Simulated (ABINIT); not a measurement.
## Input and output of a self-consistent single point for HfO₂ (P4_2/nmc, 6 atoms in the cell) (ABINIT)

Computed with PBEsol, norm-conserving pseudopotentials (PseudoDojo nc-sr-04 PBEsol standard) (plane waves; ABINIT 10.0.3).

Input as run:

```
# HfO2, PseudoDojo nc-sr-04 PBEsol standard
pp_dirpath "./"
pseudos "Hf.upf, O.upf"
acell 6.6806523924 6.6806523924 9.7108490202
rprim
         1.0000000000    0.0000000000    0.0000000000
         0.0000000000    1.0000000000    0.0000000000
         0.0000000000    0.0000000000    1.0000000000
natom 6
ntypat 2
znucl 72 8
typat 1 1 2 2 2 2
xcart
         3.3403261962    3.3403261962    4.8554245101
         0.0000000000    0.0000000000    0.0000000000
         0.0000000000    3.3403261962    6.7705010454
         0.0000000000    3.3403261962    1.9150765353
         3.3403261962    0.0000000000    7.7957724849
         3.3403261962    0.0000000000    2.9403479748
ecut 42 Ha
occopt 7
tsmear 0.00073499
nband 31
kptopt 1
ngkpt 5 5 3
nshiftk 1
shiftk 0 0 0
nstep 50
tolvrs 1.0e-12
prtwf 0
prtden 0
```

Output, abridged:

```
 Symmetries : space group P4_2/n m c (#137); Bravais tP (primitive tetrag.)

 -outvars: echo values of preprocessed input variables --------
            acell      6.6806523924E+00  6.6806523924E+00  9.7108490202E+00 Bohr
             ecut      4.20000000E+01 Hartree
              ixc     -116133
         kptrlatt        5    0    0      0    5    0      0    0    3
          kptrlen      2.91325471E+01
            natom           6
            nband          31
            ngfft          40      40      60
             nkpt          12
            nstep          50
             nsym          16
           ntypat           2
           occopt           7
          spgroup         137
           tolvrs      1.00000000E-12
           tsmear      7.34990000E-04 Hartree
            typat      1  1  2  2  2  2
             xred      5.0000000000E-01  5.0000000000E-01  5.0000000000E-01
                       0.0000000000E+00  0.0000000000E+00  0.0000000000E+00
                       0.0000000000E+00  5.0000000000E-01  6.9721000000E-01
                       0.0000000000E+00  5.0000000000E-01  1.9721000000E-01
                       5.0000000000E-01  0.0000000000E+00  8.0279000000E-01
                       5.0000000000E-01  0.0000000000E+00  3.0279000000E-01
            znucl       72.00000    8.00000

== DATASET  1 ==================================================================

 Real(R)+Recip(G) space primitive vectors, cartesian coordinates (Bohr,Bohr^-1):
 R(1)=  6.6806524  0.0000000  0.0000000  G(1)=  0.1496860  0.0000000  0.0000000
 R(2)=  0.0000000  6.6806524  0.0000000  G(2)=  0.0000000  0.1496860  0.0000000
 R(3)=  0.0000000  0.0000000  9.7108490  G(3)=  0.0000000  0.0000000  0.1029776
 Unit cell volume ucvol=  4.3340603E+02 bohr^3
 Angles (23,13,12)=  9.00000000E+01  9.00000000E+01  9.00000000E+01 degrees

 getcut: wavevector=  0.0000  0.0000  0.0000  ngfft=  40  40  60
         ecut(hartree)=     42.000   => boxcut(ratio)=   2.05235

12 -116133 3 -1 1656                          pspcod,pspxc,lmax,lloc,mmax
     nproj     2     2     2     2

12 -116133 2 -1 936                           pspcod,pspxc,lmax,lloc,mmax
     nproj     2     2     1     0

   3.30710589E+03                                ecore*ucvol(ha*bohr**3)

_setup2: Arith. and geom. avg. npw (full set) are    5632.493    5632.490

--- !BeginCycle
solver: {iscf: 7, nstep: 50, nline: 4, wfoptalg: 0, }
tolerances: {tolvrs: 1.00E-12, }
...

     iter   Etot(hartree)      deltaE(h)  residm     vres2
 ETOT  1  -178.59442768886    -1.786E+02 8.628E-02 1.676E+03
 ETOT  2  -178.22857204801     3.659E-01 2.961E-02 2.778E+03
 ETOT  3  -179.15548385220    -9.269E-01 1.220E-02 3.368E+01
 ETOT  4  -179.16483888966    -9.355E-03 7.118E-03 2.057E+00
 ETOT  5  -179.16527667123    -4.378E-04 1.977E-03 6.523E-02
 ETOT  6  -179.16530081752    -2.415E-05 2.351E-03 2.262E-03
 ETOT  7  -179.16530141326    -5.957E-07 8.567E-04 3.115E-04
 ETOT  8  -179.16530148208    -6.882E-08 1.454E-03 1.501E-06
 ETOT  9  -179.16530148236    -2.831E-10 3.234E-04 3.991E-07
 ETOT 10  -179.16530148243    -6.850E-11 9.396E-04 5.463E-09
 ETOT 11  -179.16530148243     2.274E-12 1.700E-04 5.695E-12
 ETOT 12  -179.16530148243    -5.144E-12 5.228E-04 1.613E-13

 At SCF step   12       vres2   =  1.61E-13 < tolvrs=  1.00E-12 =>converged.

 Cartesian components of stress tensor (hartree/bohr^3)
  sigma(1 1)= -1.36634556E-04  sigma(3 2)=  0.00000000E+00
  sigma(2 2)= -1.36634556E-04  sigma(3 1)=  0.00000000E+00
  sigma(3 3)= -1.04592736E-04  sigma(2 1)=  0.00000000E+00

 ----iterations are completed or convergence reached----

 reduced coordinates (array xred) for    6 atoms
       0.500000000000      0.500000000000      0.500000000000
       0.000000000000      0.000000000000      0.000000000000
       0.000000000000      0.500000000000      0.697210000003
       0.000000000000      0.500000000000      0.197210000003
       0.500000000000      0.000000000000      0.802789999997
       0.500000000000      0.000000000000      0.302789999997
 cartesian forces (eV/Angstrom) at end:
    1     -0.00000000000000    -0.00000000000000     0.00000000000000
    2     -0.00000000000000    -0.00000000000000     0.00000000000000
    3     -0.00000000000000    -0.00000000000000     0.10705355699104
    4     -0.00000000000000    -0.00000000000000     0.10705355699104
    5     -0.00000000000000    -0.00000000000000    -0.10705355699104
    6     -0.00000000000000    -0.00000000000000    -0.10705355699104
 frms,max,avg= 5.0465531E-02 1.0705356E-01   0.000E+00  0.000E+00  0.000E+00 e/A
 length scales=  6.680652392400  6.680652392400  9.710849020200 bohr
              =  3.535248984570  3.535248984570  5.138759977548 angstroms
 Fermi (or HOMO) energy (hartree) =   0.31051   Average Vxc (hartree)=  -0.46010
 Eigenvalues (hartree) for nkpt=  12  k points:
 kpt#   1, nband= 31, wtk=  0.01333, kpt=  0.0000  0.0000  0.0000 (reduced coord)
  -1.93512   -1.93441   -0.79949   -0.78489   -0.78489   -0.78162   -0.78028   -0.78028
  -0.39194   -0.32967   -0.31310   -0.29057    0.06919    0.09065    0.09838    0.09838
   0.17268    0.17268    0.22250    0.22250    0.24488    0.26685    0.26815    0.26815
   0.44591    0.44726    0.49480    0.50373    0.51367    0.55690    0.61385
      occupation numbers for kpt#   1
   2.00000    2.00000    2.00000    2.00000    2.00000    2.00000    2.00000    2.00000
   2.00000    2.00000    2.00000    2.00000    2.00000    2.00000    2.00000    2.00000
   2.00000    2.00000    2.00000    2.00000    2.00000    2.00000    2.00000    2.00000
   0.00000    0.00000    0.00000    0.00000    0.00000    0.00000    0.00000
 prteigrs : prtvol=0 or 1, do not print more k-points.

--- !EnergyTerms
comment             : Components of total free energy in Hartree
kinetic             :  7.35519357912627E+01
hartree             :  2.76861935414032E+01
xc                  : -4.50593987694460E+01
Ewald energy        : -1.35761989217230E+02
psp_core            :  7.63050267038974E+00
local_psp           : -1.01960950293568E+02
non_local_psp       : -5.25159520524467E+00
internal            : -1.79165301482433E+02
'-kT*entropy'       : -1.25081470671660E-18
total_energy        : -1.79165301482433E+02
total_energy_eV     : -4.87533579303110E+03
band_energy         : -1.54512324442351E+01
...

-Cartesian components of stress tensor (GPa)         [Pressure=  3.7057E+00 GPa]
- sigma(1 1)= -4.01992674E+00  sigma(3 2)=  0.00000000E+00
- sigma(2 2)= -4.01992674E+00  sigma(3 1)=  0.00000000E+00
- sigma(3 3)= -3.07722402E+00  sigma(2 1)=  0.00000000E+00

 Calculation completed.
```

The run converged in 12 iterations.

The starting cell comes from a database of computed structures (which also holds hypothetical and non-ambient phases and stackings), without a prior relaxation at this level. Its lattice was rescaled by a random factor within 2.5 % of one. With a pressure of about 4 GPa the cell is away from its equilibrium volume at this level.

Cost on one core of a shared machine: roughly 3 min.
